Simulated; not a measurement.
A periodic model of liquid or glassy (it is in mid-quench) germanium selenide (Ge₁₂Se₄₈): The frame is taken from the quench, at a set temperature of 585 K (the ramp that ends there ran at a mean of 786 K), run with the CHGNet potential and a short-range wall. The volume is set by the preparation, not predicted. It is a model cell: composition and starting density were chosen by hand, and all elements were melted together. Levels lie close to the Fermi energy in this frame, and no moments were tried. The stretch lasted under a few ps.

```yaml
crystal:
  lattice:
    - [11.81158, 0.00000, 0.00000]
    - [0.00000, 11.81158, 0.00000]
    - [0.00000, 0.00000, 11.81158]
  atoms:
    - { symbol: Ge, position: [0.22980, 0.38346, 0.75057] }
    - { symbol: Ge, position: [0.46526, 0.19404, 0.57693] }
    - { symbol: Ge, position: [0.46592, 0.23311, 0.24076] }
    - { symbol: Ge, position: [0.37537, 0.69465, 0.67947] }
    - { symbol: Ge, position: [0.68466, 0.73226, 0.44609] }
    - { symbol: Ge, position: [0.03608, 0.82590, 0.57912] }
    - { symbol: Ge, position: [0.96321, 0.08577, 0.71105] }
    - { symbol: Ge, position: [0.03014, 0.22651, 0.19052] }
    - { symbol: Ge, position: [0.25332, 0.74634, 0.12673] }
    - { symbol: Ge, position: [0.70207, 0.40371, 0.74624] }
    - { symbol: Ge, position: [0.74282, 0.08257, 0.10626] }
    - { symbol: Ge, position: [0.70973, 0.58862, 0.95727] }
    - { symbol: Se, position: [0.88551, 0.27773, 0.42642] }
    - { symbol: Se, position: [0.38707, 0.90511, 0.76845] }
    - { symbol: Se, position: [0.51345, 0.10211, 0.07651] }
    - { symbol: Se, position: [0.16441, 0.15033, 0.04126] }
    - { symbol: Se, position: [0.32106, 0.37171, 0.20053] }
    - { symbol: Se, position: [0.74720, 0.08993, 0.68956] }
    - { symbol: Se, position: [0.94885, 0.59082, 0.28184] }
    - { symbol: Se, position: [0.92504, 0.38511, 0.13573] }
    - { symbol: Se, position: [0.42945, 0.47275, 0.79243] }
    - { symbol: Se, position: [0.05710, 0.52090, 0.98476] }
    - { symbol: Se, position: [0.67064, 0.73828, 0.09992] }
    - { symbol: Se, position: [0.18365, 0.28698, 0.33228] }
    - { symbol: Se, position: [0.66448, 0.89455, 0.31791] }
    - { symbol: Se, position: [0.31410, 0.32213, 0.56334] }
    - { symbol: Se, position: [0.03011, 0.74341, 0.07441] }
    - { symbol: Se, position: [0.64225, 0.35186, 0.22323] }
    - { symbol: Se, position: [0.61589, 0.83451, 0.92231] }
    - { symbol: Se, position: [0.32501, 0.05913, 0.31013] }
    - { symbol: Se, position: [0.34825, 0.70044, 0.34646] }
    - { symbol: Se, position: [0.89912, 0.38755, 0.70970] }
    - { symbol: Se, position: [0.43731, 0.59318, 0.49207] }
    - { symbol: Se, position: [0.28888, 0.88586, 0.59314] }
    - { symbol: Se, position: [0.15662, 0.68136, 0.52818] }
    - { symbol: Se, position: [0.06365, 0.98169, 0.43448] }
    - { symbol: Se, position: [0.79657, 0.93657, 0.56580] }
    - { symbol: Se, position: [0.06804, 0.92978, 0.77087] }
    - { symbol: Se, position: [0.09406, 0.52921, 0.68783] }
    - { symbol: Se, position: [0.80639, 0.26117, 0.00741] }
    - { symbol: Se, position: [0.77235, 0.95242, 0.93022] }
    - { symbol: Se, position: [0.33127, 0.37778, 0.94740] }
    - { symbol: Se, position: [0.85169, 0.77795, 0.68612] }
    - { symbol: Se, position: [0.83327, 0.96962, 0.27809] }
    - { symbol: Se, position: [0.66236, 0.60733, 0.75883] }
    - { symbol: Se, position: [0.17716, 0.68861, 0.93869] }
    - { symbol: Se, position: [0.03705, 0.16927, 0.53129] }
    - { symbol: Se, position: [0.58698, 0.44440, 0.04845] }
    - { symbol: Se, position: [0.63671, 0.61421, 0.28515] }
    - { symbol: Se, position: [0.09042, 0.22979, 0.79726] }
    - { symbol: Se, position: [0.00086, 0.03660, 0.08049] }
    - { symbol: Se, position: [0.40080, 0.94829, 0.12738] }
    - { symbol: Se, position: [0.83550, 0.59897, 0.44404] }
    - { symbol: Se, position: [0.47062, 0.01877, 0.44490] }
    - { symbol: Se, position: [0.61284, 0.31815, 0.55068] }
    - { symbol: Se, position: [0.89273, 0.54848, 0.86242] }
    - { symbol: Se, position: [0.45896, 0.09849, 0.76174] }
    - { symbol: Se, position: [0.02292, 0.43882, 0.39696] }
    - { symbol: Se, position: [0.63767, 0.26399, 0.87593] }
    - { symbol: Se, position: [0.43538, 0.65388, 0.08374] }
```

Method: PBE, scalar-relativistic without spin-orbit coupling, PAW (unnamed code default set, large-core Se) (plane waves to 420 eV). Sampling: one k-point at (1/4, 1/4, 1/4); Fermi-Dirac width 0.05 eV; no spin polarisation. One k-point is coarse where levels lie close to the Fermi energy, as here: forces can move by some tenths of an eV/Å on a denser mesh.

Q: What static pressure (without the ions' kinetic part) does the frame have on this sampling and cutoff?

A: 2.65 GPa

Q: Predict the force on each atom.

A: 
| atom | Fx | Fy | Fz |
|---|---|---|---|
| Ge1 | 0.48 | 0.02 | -0.06 |
| Ge2 | -0.47 | -0.79 | 0.39 |
| Ge3 | 0.56 | -0.35 | 0.61 |
| Ge4 | -0.20 | -0.20 | -0.56 |
| Ge5 | -1.27 | 0.10 | 0.62 |
| Ge6 | -0.60 | 1.23 | 1.12 |
| Ge7 | -0.46 | 0.69 | 0.39 |
| Ge8 | 0.58 | -1.10 | 0.08 |
| Ge9 | 0.38 | 0.18 | 0.34 |
| Ge10 | -0.69 | -0.79 | -1.45 |
| Ge11 | -0.26 | -0.47 | -0.41 |
| Ge12 | 0.36 | 0.11 | 0.78 |
| Se13 | 0.63 | -0.04 | 0.17 |
| Se14 | 0.02 | -0.01 | -0.16 |
| Se15 | 0.60 | 0.66 | -0.57 |
| Se16 | -0.12 | 0.22 | 0.14 |
| Se17 | -0.58 | 0.24 | -0.12 |
| Se18 | 0.51 | 0.02 | 0.08 |
| Se19 | 0.25 | 0.76 | -0.73 |
| Se20 | -0.32 | 0.57 | -0.46 |
| Se21 | -0.23 | 0.08 | 0.07 |
| Se22 | -0.38 | -1.17 | 0.02 |
| Se23 | 0.13 | 0.04 | 0.76 |
| Se24 | 0.95 | -0.36 | -0.03 |
| Se25 | -1.18 | -0.07 | -0.71 |
| Se26 | -0.57 | 0.00 | -0.34 |
| Se27 | 0.02 | 0.84 | 0.38 |
| Se28 | -0.37 | 0.04 | -0.23 |
| Se29 | -0.44 | 0.63 | -0.35 |
| Se30 | -0.40 | -0.22 | -0.10 |
| Se31 | 0.13 | 0.05 | 0.46 |
| Se32 | 0.07 | -0.36 | -0.83 |
| Se33 | -0.29 | 0.51 | 0.18 |
| Se34 | 0.71 | -0.26 | 0.11 |
| Se35 | 0.64 | -1.25 | -0.31 |
| Se36 | 0.34 | -0.16 | 0.18 |
| Se37 | -0.35 | 0.10 | 0.64 |
| Se38 | 0.13 | -0.21 | -0.36 |
| Se39 | 0.37 | 0.15 | -0.26 |
| Se40 | 0.74 | -0.24 | -0.69 |
| Se41 | 0.24 | 0.39 | 0.44 |
| Se42 | -0.30 | 0.15 | -0.25 |
| Se43 | -0.03 | 0.02 | -0.67 |
| Se44 | 1.36 | 1.00 | -0.15 |
| Se45 | -0.60 | 0.10 | -0.25 |
| Se46 | -0.07 | 0.62 | -0.77 |
| Se47 | -0.33 | -0.67 | -0.69 |
| Se48 | -0.84 | -0.07 | 0.55 |
| Se49 | -0.21 | -0.16 | -0.50 |
| Se50 | -0.05 | -0.40 | 0.59 |
| Se51 | 0.08 | -0.46 | 0.18 |
| Se52 | -0.22 | -0.64 | 0.61 |
| Se53 | 0.47 | -0.30 | 0.64 |
| Se54 | -0.19 | 0.47 | 0.34 |
| Se55 | 1.11 | 0.83 | 0.03 |
| Se56 | 0.48 | 0.41 | 0.67 |
| Se57 | 0.42 | 0.60 | 0.20 |
| Se58 | -0.13 | -0.22 | 0.22 |
| Se59 | -0.53 | -0.50 | -0.06 |
| Se60 | -0.07 | -0.35 | 0.07 |
(forces in eV/Å)
